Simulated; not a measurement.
How the smallest direct gap on the k points sampled of NbO₂ (I4₁/a, No. 88; start mp-557057) moves with the method

No measured value is used here.

```csv
level (code),value (eV)
LDA,…
PBEsol,0.44
PBEsol+SOC,0.43
```

### Question
Fill in the missing entries.

### Answer

- LDA, value (eV): 0.40

Computed values are for a static lattice. Spin–orbit coupling is included only where a level's name says +SOC; with heavier elements it mostly lowers gaps and can invert bands.  Values are at the PBEsol cell. The program's density-functional and Hartree–Fock values are scalar-relativistic unless marked +SOC, with PAW data made under PBE.

A start named mp-… is a Materials Project structure, which can be a computed phase never made.
